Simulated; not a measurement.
The parent structure is Eu in the bcc (W type) structure (space group Im-3m, No. 229; a = 4.388 Å; ferromagnetic; relaxed with 0.1 eV smearing). Axes: x, y, z lie along the cube axes.

Computed with PBE (plane waves to 420 eV, PAW, no spin-orbit coupling).

For the base:

The largest site moment comes out as 7.03 μB.

The change: uniaxial stress, 3 GPa compression along x, with the cell and atoms free to relax against it.

Problem. Predict the new largest site moment.

Solution. The largest site moment rises by 0.05 μB to 7.08 μB.

Problem. How does this affect the energy relative to the base?

Solution. The energy rises by 44 meV/atom.

Problem. What happens to the strain response?

Solution. The strain response (xx, yy, zz) amounts to (−14.93, +5.15, +5.15) %.

Other magnetic orders, which the real material may have, were not ruled out. The state of the 4f shell was not checked for lower solutions. Stability under load was not tested beyond the relaxation.

The program is a code for electronic structure.
